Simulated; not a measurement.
A 55-atom cell of Co interstitial in CoAl (Pm-3m), charge 0, off equilibrium (a step of a relaxation). Method: PBE, PAW (plane waves to 420 eV). 4×4×4 shifted k-points, no spin polarisation. The relaxation began from host sites. No random moves were made, so the site's symmetry is held. Other starts of this defect can end lower.

```
55
Lattice="8.556 0.000 0.000 0.000 8.556 0.000 0.000 0.000 8.556" Properties=species:S:1:pos:R:3 pbc="T T T"
Al     0.000    -0.306    -0.340
Co     1.823     1.729     1.426
Al     0.000    -0.306     3.192
Co     1.425     1.415     4.262
Al     0.000     0.001     5.704
Co     1.425     1.415     7.145
Al     0.000     2.855     0.004
Co     1.469     4.283     1.426
Al     0.000     2.855     2.848
Co     1.426     4.268     4.291
Al     0.000     2.825     5.704
Co     1.426     4.268     7.116
Al     0.000     5.633     0.002
Co     1.366     7.117     1.426
Al     0.000     5.633     2.850
Co     1.503     7.049     4.344
Al     0.000     5.669     5.704
Co     1.503     7.049     7.064
Al     2.835     0.005     0.017
Co     4.278     1.467     1.426
Al     2.835     0.005     2.835
Co     4.278     1.401     4.293
Al     2.857     0.006     5.704
Co     4.278     1.401     7.115
Al     2.932     2.935    -0.113
Co     4.278     4.309     1.426
Al     2.932     2.935     2.965
Co     4.278     4.317     4.310
Al     2.848     2.825     5.704
Co     4.278     4.317     7.097
Al     2.852     5.724     0.021
Co     4.278     7.152     1.426
Al     2.852     5.724     2.831
Co     4.278     7.136     4.271
Al     2.882     5.670     5.704
Co     4.278     7.136     7.137
Al     5.721     0.005     0.017
Co     6.733     1.729     1.426
Al     5.721     0.005     2.835
Co     7.131     1.415     4.262
Al     5.699     0.006     5.704
Co     7.131     1.415     7.145
Al     5.624     2.935    -0.113
Co     7.087     4.283     1.426
Al     5.624     2.935     2.965
Co     7.130     4.268     4.291
Al     5.708     2.825     5.704
Co     7.130     4.268     7.116
Al     5.704     5.724     0.021
Co     7.189     7.117     1.426
Al     5.704     5.724     2.831
Co     7.053     7.049     4.344
Al     5.673     5.670     5.704
Co     7.053     7.049     7.064
Co     0.000     0.846     1.426
```

Question: Which atoms (counted from 1) feel the largest forces, and how much energy is released by the end of this relaxation?

Answer: 
```tsv
atom	Fx	Fy	Fz	size (eV/Å)
Al1	0.00	0.44	0.18	0.47
Al3	0.00	0.44	-0.18	0.47
Co55	0.00	-0.19	0.00	0.19
```
Relaxation lowers the energy by 0.034 eV.
